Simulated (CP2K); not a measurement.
A user runs CP2K on LuTe (Fm-3m, 2 atoms in the cell) and asks whether the run is sound. The aim is a self-consistent single point with DFT LDA (Pade form), GPW, DZVP-MOLOPT-SR-GTH basis, GTH-PADE potentials (GTH_POTENTIALS).

Cell that was meant: a = 4.2151 Å, b = 4.2151 Å, c = 4.2151 Å, α = 60.00°, β = 60.00°, γ = 60.00°.

Part of the input:

```
    &END MGRID
    &SCF
      SCF_GUESS ATOMIC
      EPS_SCF 0.1
      MAX_SCF 100
      ADDED_MOS 6
      &DIAGONALIZATION
```

The program printed (abridged):

```
 GLOBAL| Method name                                                        CP2K
   [... lines left out ...]
                        No outer SCF

 Extrapolation method: initial_guess

 Number of electrons:                                                         31
 Number of occupied orbitals:                                                 16
 Number of molecular orbitals:                                                22

 Number of orbital functions:                                                 55
 Number of independent orbital functions:                                     55
 SCF WAVEFUNCTION OPTIMIZATION

  Step     Update method      Time    Convergence         Total energy    Change
     1 NoMix/Diag. 0.30E+00      -     2.14965795      -271.1124467803 -2.71E+02
     2 Broy./Diag. 0.30E+00      -     0.01866239      -271.4385382131 -3.26E-01
  *** SCF run converged in     2 steps ***

  Overlap energy of the core charge distribution:               0.00000000002007
  Self energy of the core charge distribution:               -372.40855850986156
  Core Hamiltonian energy:                                    102.26156985296737
  Hartree energy:                                              23.41942107063723
  Exchange-correlation energy:                                -24.71085407230761
  Smearing free energy correction:                             -0.00011087433193
  Fermi energy:                                                 0.33261140155922

  Total energy:                                              -271.43853821314491

 ENERGY| Total FORCE_EVAL ( QS ) energy [hartree]           -270.804284928840104

   [... lines left out ...]
 STRESS|                        x                   y                   z
 STRESS|      x       -8.19722435308E+03   5.74592164925E-01   4.05830304595E-01
 STRESS|      y        5.74592164925E-01  -8.19811191940E+03   4.80115864096E-01
 STRESS|      z        4.05830304595E-01   4.80115864096E-01  -8.19823754469E+03
 STRESS| 1/3 Trace                                            -8.19785793906E+03
```

**Question.** Can these results be used? Check the input.

**Answer.** The run is not sound. The fault is a convergence threshold that is too loose. A loop that stops early leaves an energy error of second order in the density error, but errors of first order in forces and stress. To fix it, tighten the threshold. The run converged in 2 iterations without an error; against the sound input the free energy goes up by 27.2 meV/atom and the pressure goes from -2.56 to -0.82 GPa.

The sound input it was made from differs as follows (other fixes are possible):
```diff
-      EPS_SCF 0.1
+      EPS_SCF 1E-6
```

With that input, the run converged in 11 iterations: free energy E − TS -7369.0143 eV; Fermi level (on the code's own zero) 8.95 eV; pressure -2.56 GPa (DFT LDA (Pade form), GPW, DZVP-MOLOPT-SR-GTH basis, GTH-PADE potentials (GTH_POTENTIALS)).

On the sound input: the starting cell comes from a database of published, mostly measured structures (it also holds non-ambient and calculated ones), without a prior relaxation at this level. Values carry the incompleteness of an atom-centred basis.
